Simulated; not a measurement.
KNbO3 under a change: O → S

Consider KNbO3 in the cubic perovskite structure (space group Pm-3m, No. 221; a = 4.0266 Å).

It is then changed as follows: S takes the place of O on all its sites; the structure is relaxed again.

The values are results of PBE, scalar-relativistic without spin-orbit coupling, earlier PAW set, not measurements. k-mesh 10×10×10 (Γ-centred); smearing 0.05 eV (Fermi–Dirac), for the changed cell.

The volume per atom increases by 10.12 Å³, from 13.06 Å³ to 23.18 Å³ and the density drops by 1.31 g/cm³ to 3.27 g/cm³. The lattice parameter a goes up by 0.849 Å (4.027 Å → 4.876 Å) and the space group stays Pm-3m (No. 221). The shortest interatomic distance grows by 0.4245 Å to 2.438 Å and the band gap changes from 1.53 eV to zero.

Final structure:

```yaml
crystal:
  lattice:
    - [4.87560, 0.00000, 0.00000]
    - [0.00000, 4.87560, 0.00000]
    - [0.00000, 0.00000, 4.87560]
  atoms:
    - { symbol: K, position: [0.00000, 0.00000, 0.00000] }
    - { symbol: Nb, position: [0.50000, 0.50000, 0.50000] }
    - { symbol: S, position: [0.00000, 0.50000, 0.50000] }
    - { symbol: S, position: [0.50000, 0.50000, 0.00000] }
    - { symbol: S, position: [0.50000, 0.00000, 0.50000] }
```

Whether these cells are dynamically stable was not tested. As relaxed here, KNbS3 is a hypothetical phase, not in the database extracts checked. All final runs are without spin polarisation. Many cubic perovskites are stable only at high temperature; tilts and polar distortions were not tested. KNbS3 has a high density of states at the Fermi level and may be magnetic at this level. This is not the structure that KNbO3 has at room temperature and ambient pressure.
